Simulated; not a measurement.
Consider the strain energy of BN, cell A over cell B. The value is E(A) − E(B), in meV per atom.

A: BN (wurtzite, P6₃mc), 4 atoms in the cell, strained: lattice held at the given values, k-point mesh 14×14×7 on the run's own vectors.
```xyz
4
Lattice="2.4518 0.0000 0.0000 -1.2259 2.1233 0.0000 0.0000 0.0000 4.3114" Properties=species:S:1:pos:R:3 pbc="T T T"
B      1.2259     0.7078     4.3080
B      0.0000     1.4155     2.1523
N      1.2259     0.7078     2.6980
N      0.0000     1.4155     0.5423
```

B: BN (wurtzite, P6₃mc), 4 atoms in the cell, the reference cell, close to equilibrium: lattice held at the given values, k-point mesh 13×13×7 on the run's own vectors.
```xyz
4
Lattice="2.5539 0.0000 0.0000 -1.2770 2.2118 0.0000 0.0000 0.0000 4.2268" Properties=species:S:1:pos:R:3 pbc="T T T"
B      1.2770     0.7373     4.2260
B      0.0000     1.4745     2.1126
N      1.2770     0.7373     2.6426
N      0.0000     1.4745     0.5292
```

All numbers come from an electronic-structure code, plane waves with PAW, the program's default PAW set, cutoff 420 eV, 500 eV for r2SCAN. The structures are at rest with PBE, within the held lattices; other levels are single points on them. HSE06 runs on coarser k-point meshes, mended by the PBE difference between the two meshes. Neutral cells; Fermi-Dirac smearing of at most 0.05 eV in the solids, energies taken to zero width. The lattices are those relaxed with PBE or held as stated, so at other levels the solids can be strained, which adds to the spread. A dispersion term (D3(BJ), or D4 for r2SCAN) was computed beside these levels and is taken off wherever the name lacks it. Static lattices, no vibrational contributions. No phonons were computed, so the higher form may be unstable once its symmetry is let go.

Problem. What value does HSE06 give?

Solution. 56 meV/atom for A less B, so BN (wurtzite, P6₃mc) (B) lies lower.

Problem. List the value at the remaining levels and say how far they part.

Solution. 
```
Level   value (meV/atom)  less HSE06
------  ----------------  ----------
PBE                   74          18
r2SCAN                65           9
```

The levels span 18 meV/atom, from HSE06 (56) to PBE (74).
